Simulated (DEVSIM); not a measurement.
System: Au/Ta2O5/n-In0.53Ga0.47As capacitor, at 300 K.

```tsv
layer (left to right)	material	thickness (nm)	Nd (cm⁻³)
1	Ta2O5	2.80	-
2	In0.53Ga0.47As	6300	8.1e15
```

Metal gate on the left, work function 5.1 eV. Fixed charge at the semiconductor interface -5.9e11 cm⁻² (in units of +e); no interface traps.

The device is made up for the run: typed textbook-type constants, with dimensions and the other settings drawn at random. Values at 300 K; Nc and Nv go as T^1.5, mobilities as T to minus their exponent, the gap by Varshni's rule with the affinity fixed.

| parameter | Ta2O5 | In0.53Ga0.47As |
|---|---|---|
| gap (eV) | 4.4 | 0.74 |
| affinity (eV) | 3.3 | 4.51 |
| permittivity | 24 | 13.9 |
| Nc (cm⁻³) | - | 2.1e17 |
| Nv (cm⁻³) | - | 7.7e18 |
| Varshni α (eV/K) | - | 0.00035 |
| Varshni β (K) | - | 190 |

Model (solved in DEVSIM): 1D Poisson equation in equilibrium, Boltzmann statistics, complete ionisation; no quantum confinement or tunnelling. Metal contacts follow the ideal Schottky-Mott rule: no Fermi-level pinning, no interface dipoles.

The temperature was swept, all else fixed.

```json
[
 {"temperature (K)": "250", "threshold voltage (band bending 2φF) (V)": "-0.02", "flat-band voltage (V)": "0.54", "minimum of the low-frequency capacitance (μF/cm²)": "0.0433"},
 {"temperature (K)": "300", "threshold voltage (band bending 2φF) (V)": "0.03", "flat-band voltage (V)": "0.52", "minimum of the low-frequency capacitance (μF/cm²)": "0.0486"},
 {"temperature (K)": "350", "threshold voltage (band bending 2φF) (V)": "0.09", "flat-band voltage (V)": "0.50", "minimum of the low-frequency capacitance (μF/cm²)": "0.0560"},
 {"temperature (K)": "400", "threshold voltage (band bending 2φF) (V)": "0.14", "flat-band voltage (V)": "0.48", "minimum of the low-frequency capacitance (μF/cm²)": "0.0668"},
 {"temperature (K)": "450", "threshold voltage (band bending 2φF) (V)": "0.19", "flat-band voltage (V)": "0.45", "minimum of the low-frequency capacitance (μF/cm²)": "0.0837"},
 {"temperature (K)": "500", "threshold voltage (band bending 2φF) (V)": "0.25", "flat-band voltage (V)": "0.43", "minimum of the low-frequency capacitance (μF/cm²)": "0.112"}
]
```

From the first row to the last the threshold voltage (band bending 2φF) goes from -0.02 to 0.25. From the first row to the last the flat-band voltage goes from 0.54 to 0.43.
